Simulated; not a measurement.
The reference is HgTe in the zinc blende structure (space group F-43m, No. 216; a = 6.6507 Å).

The other end (x = 1) is CdTe in the zinc blende structure (space group F-43m, No. 216): 36.23 Å³/atom, gap 0.59 eV.

The values are results of plane-wave PAW DFT at the PBE level (unnamed code 420 eV), without spin-orbit coupling, not measurements.

For the base:

The volume per atom comes out as 36.77 Å³ and the band gap comes out as zero.

One thing is altered: Cd replaces 75.0 % of the Hg, ordered in a cell of 8 atoms (starting symmetry P-43m) and fully relaxed.

Starting cell:

```
CELL_PARAMETERS angstrom
     -6.62622     0.00000     0.00000
      0.00000    -6.62622     0.00000
      0.00000     0.00000     6.62622
ATOMIC_POSITIONS crystal
  Te 0.25000 0.25000 0.75000
  Te 0.75000 0.25000 0.25000
  Te 0.25000 0.75000 0.25000
  Te 0.75000 0.75000 0.75000
  Cd 0.00000 0.00000 0.00000
  Cd 0.50000 0.00000 0.50000
  Hg 0.00000 0.50000 0.50000
  Cd 0.50000 0.50000 0.00000
```

Problem. What happens to the gap character, volume per atom and band gap?

Solution. The gap character (in this cell's own zone, which can be folded) comes out as direct at Γ; the volume per atom falls by 0.39 Å³ to 36.38 Å³; the band gap changes from zero to 0.18 eV.

These are small ordered cells, not random alloys; other orderings at the same x differ. With Hg and Te present, leaving out spin-orbit coupling can change the band edges. Whether these cells are dynamically stable was not tested. All final runs are without spin polarisation. PBE tends to underestimate gaps, so the small gap of Cd3HgTe4 is probably too low; HgTe's zero gap is real, as it is a semimetal with inverted bands. k-point labels follow each cell's own Brillouin zone.
